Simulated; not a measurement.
Step 2 of the relaxation of C on the O site in alpha cristobalite, charge 0: positions (Å) and forces (eV/Å). Computed with PBE, PAW (plane waves to 420 eV). 2×2×2 shifted k-points, spin-polarised from a moment of 2 μB. The relaxation began from the geometry relaxed at the charge before, with small random moves.

```
96
Lattice="10.1661 0.0000 0.0000 0.0000 10.1661 0.0000 0.0000 0.0000 14.1976" Properties=species:S:1:pos:R:3:forces:R:3 pbc="T T T"
Si     1.0314     4.0015     1.8290    0.0762    0.1523   -0.4904
Si     1.5415     1.4723     0.0524    0.0102   -0.0773   -0.3109
Si     3.6055     3.6151     3.5724    0.1860    0.2281   -0.1250
Si     4.0591     1.0633     5.3281    1.4899    0.5889   -0.0137
C      0.5987     1.1637     5.5415    0.6130    0.0666    0.6749
O      1.3026     0.4355     1.2764   -0.0748    0.0112    0.2227
O      1.3516     2.9860     0.5929   -0.0215    0.1628    0.2445
O      2.0815     3.8226     3.0510   -0.0460   -0.1682    0.1719
O      3.2406     1.4070     6.6907   -1.3410   -0.1296   -0.2821
O      3.8244     2.0809     4.0732   -0.3543    0.0556    0.2950
O      3.8824     4.6377     4.8054   -0.0773   -0.2017    0.0178
O      4.6001     3.9005     2.3208    0.1229   -0.0311    0.0060
Si     1.0731     4.0035     8.8207   -0.1999    0.3828    0.3422
Si     1.5989     1.5073     6.9987    1.6536    0.5709    1.2883
Si     3.5712     3.5545    10.6436    0.0985    0.0785    0.3631
Si     4.0775     1.0380    12.4559    0.2347   -0.0063    0.1274
O      0.5214     1.2012    13.0109    0.0945    0.0092    0.1146
O      1.3113     0.5085     8.2783   -0.1775    0.9715   -0.9460
O      1.3529     3.0550     7.5246   -0.2184   -0.5873   -0.2289
O      2.0557     3.6404    10.0645   -0.0186   -0.0804   -0.2113
O      3.0577     1.3056    13.6915    0.0049    0.0167    0.0025
O      3.8283     2.0527    11.2141   -0.0833    0.1118   -0.1298
O      3.7105     4.5992    11.8865   -0.0889   -0.2819   -0.1849
O      4.6245     3.8973     9.4615   -0.0706   -0.0489   -0.1111
Si     1.0363     9.1008     1.8314    0.0813   -0.3134   -0.4709
Si     1.4191     6.5553     0.0296    0.0358   -0.0283    0.0794
Si     3.5981     8.6814     3.5717    0.1371   -0.3110   -0.6742
Si     4.0791     6.1498     5.3617    0.0239    0.0509   -0.1367
O      0.5210     6.3098     5.9141   -0.0871   -0.0095   -0.0982
O      1.1229     5.5217     1.2496    0.0374   -0.0748    0.0796
O      1.2219     8.0686     0.5826    0.0013    0.1310    0.1301
O      2.0656     8.7402     3.0315   -0.0485    0.1774    0.2223
O      3.0622     6.4467     6.5893   -0.1383   -0.0382    0.0208
O      3.8642     7.1792     4.1177   -0.0048   -0.0527    0.1675
O      3.8303     9.7398     4.7667   -0.3476   -0.2130    0.3235
O      4.5832     8.9951     2.3098   -0.1612   -0.0353    0.1998
Si     1.0499     9.2118     8.8731    0.9606   -1.4702    0.1202
Si     1.5358     6.5951     7.1499    0.3370   -0.5152   -0.2286
Si     3.5614     8.6925    10.6726    0.0761   -0.2393    0.1520
Si     3.9066     6.1179    12.4070    0.1482    0.1603   -0.0248
O      0.4122     6.3052    12.9821   -0.0884   -0.0227   -0.1131
O      1.2955     5.5608     8.3791   -0.0410   -0.3687    0.0279
O      1.3694     8.0885     7.7011   -0.3946    1.2558    0.6230
O      2.0593     8.9913    10.1412   -0.3229    0.1393   -0.3102
O      2.9468     6.3820    13.6915   -0.0697   -0.0030    0.1148
O      3.5830     7.1484    11.1954   -0.0309    0.1723   -0.0947
O      3.9117     9.6808    11.9145   -0.0201   -0.0071    0.0197
O      4.6219     8.8701     9.4577    0.0507    0.0449   -0.1301
Si     6.1159     4.1057     1.7618   -0.1720    0.1194   -0.1653
Si     6.6249     1.4907     0.0436   -0.1314    0.0743   -0.0158
Si     8.6113     3.6326     3.5913    0.0724   -0.5548   -0.6593
Si     9.0247     1.0371     5.2799   -2.8328   -0.6596   -1.6523
O      5.6353     1.1802     5.7874   -0.3232   -0.0708   -0.2253
O      6.3896     0.4357     1.2585    0.0307    0.0395    0.0742
O      6.4302     3.0041     0.6127    0.0557   -0.1398    0.0228
O      7.1595     4.0371     2.9996   -0.0531    0.0088    0.1225
O      8.1087     1.2767     6.6057    0.6779    0.2212    0.3877
O      8.5041     2.0801     4.1012    0.5538    0.0001    0.3315
O      9.0111     4.5791     4.8340    0.1137    0.4820    0.3099
O      9.6934     3.7371     2.3640   -0.2435   -0.0469    0.4037
Si     6.1338     3.9969     8.8699    0.0277    0.0467    0.2476
Si     6.5672     1.4648     7.0815   -0.4326    0.1619    0.2704
Si     8.7011     3.5765    10.6058   -0.2030    0.0120    0.3961
Si     9.1721     1.0645    12.4519   -0.1388   -0.0045   -0.0114
O      5.5998     1.2265    13.0084   -0.1653   -0.0104   -0.0471
O      6.2206     0.4616     8.3197    0.1640    0.1560   -0.1872
O      6.3117     2.9897     7.6132    0.1883   -0.2917   -0.2232
O      7.1670     3.6538    10.0780    0.0008   -0.0397   -0.1204
O      8.1378     1.3564    13.6707    0.1264   -0.0079    0.0055
O      8.9500     2.0897    11.2120    0.0495   -0.0262   -0.0786
O      8.8968     4.6487    11.8130    0.0707    0.0602   -0.0217
O      9.7030     3.8590     9.3666    0.4061   -0.0684   -0.4278
Si     6.0923     9.0681     1.7155    0.0386    0.0386   -0.2721
Si     6.4752     6.6056    -0.1228   -0.2248    0.0614   -0.1312
Si     8.6066     8.6289     3.5434   -0.3668   -0.2077   -0.1015
Si     9.1742     6.1253     5.3511   -0.0953   -0.1728    0.3343
O      5.6012     6.2855     5.9048    0.1212    0.0440    0.0498
O      6.2049     5.5875     1.1043    0.0256   -0.1383    0.1723
O      6.2201     8.1272     0.3926    0.0164    0.0064    0.0755
O      7.1330     8.5802     2.8546    0.1376    0.0202    0.1881
O      8.1467     6.3933     6.5916    0.2180   -0.0195   -0.2640
O      8.9236     7.1318     4.1088   -0.0059    0.1171   -0.0315
O      8.5525     9.6822     4.7829    0.7595    0.4854   -0.0045
O      9.6792     8.9972     2.3817    0.0841    0.1991    0.1906
Si     6.1269     9.1146     8.8895   -0.1895   -0.1151    0.3406
Si     6.6274     6.5569     7.1340   -0.1633   -0.1329    0.1584
Si     8.6976     8.7395    10.6293   -0.1821   -0.2474    0.4969
Si     9.0838     6.1663    12.3643   -0.1321   -0.0559    0.0551
O      5.4614     6.2999    12.8419    0.0596    0.0043    0.0366
O      6.3766     5.5185     8.3632    0.0247    0.1494   -0.1394
O      6.4349     8.0668     7.6963    0.0502   -0.0409   -0.1957
O      7.1659     8.9215    10.1261    0.0601    0.0557   -0.0750
O      7.9982     6.4621    13.5424    0.2246   -0.0242   -0.0686
O      8.8983     7.1956    11.1205    0.0409    0.2058   -0.1423
O      8.9665     9.7102    11.9079    0.0182   -0.0015   -0.1282
O      9.7041     9.0570     9.3971   -0.3098    0.0838   -0.1161
```

The cell's energy here lies 0.53 eV above the relaxed end, reached after 8 steps.
